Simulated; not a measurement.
Worked sum: formation energy of TaS2 (CdI2 type, P-3m1) from the elements

We look at the formation energy of TaS2 (CdI2 type, P-3m1) from the elements. Reaction: 2 S (Fddd) + Ta (bcc) → TaS2 (CdI2 type). Negative: the products are lower in energy. The value is per atom of the solid.

TaS2 (CdI2 type, P-3m1), 3 atoms in the cell; metallic (partly filled levels) with PBE. Conventional cell: a = b = 3.328 Å, c = 5.790 Å, α = β = 90.00°, γ = 120.00°.

Setting: static, neutral cells (PAW) whose structures rest at the PBE+D3(BJ) level. The program runs with its default PAW set. Other levels take these structures, unless marked own geometry. The lattices are those relaxed with PBE+D3(BJ), so at other levels the solids can be strained, which adds to the spread. Larger cells are relaxed from a start prepared with the learned potential CHGNet, on a coarser mesh till forces fall under 0.03 eV/Å, which some starts already meet. A dispersion term (D3(BJ), or D4 for r2SCAN) was computed beside these levels and is taken off wherever the name lacks it. The PAW files were made for PBE and serve at the other functionals too. Space groups of crystals are read within 0.01 Å. The runs are scalar-relativistic, without spin-orbit coupling.

Total energies of the cells in eV, at zero smearing width. They compare only within one column; the weights balance every element.

```csv
cell,atoms,weight,r2SCAN,r2SCAN+D4 (own geometry)
TaS2 (CdI2 type),3,+16,-11759.41740,-11759.82317
S (Fddd),32,−1,-28985.86311,-28989.20919
Ta (bcc),1,−16,-9944.31598,-9944.41693
```

r2SCAN: 16 × (-11759.41740) − (-28985.86311) − 16 × (-9944.31598) = -55.760 eV; dividing by 48 atoms gives -1.16 eV/atom.

r2SCAN+D4 (own geometry): 16 × (-11759.82317) − (-28989.20919) − 16 × (-9944.41693) = -57.291 eV; dividing by 48 atoms gives -1.19 eV/atom.

What follows from the r2SCAN value: A formula unit of TaS2 has 3 atoms, so it forms with -1.1617 × 3 = -3.485 eV, or -336.3 kJ/mol at 96.485 kJ/mol per eV.
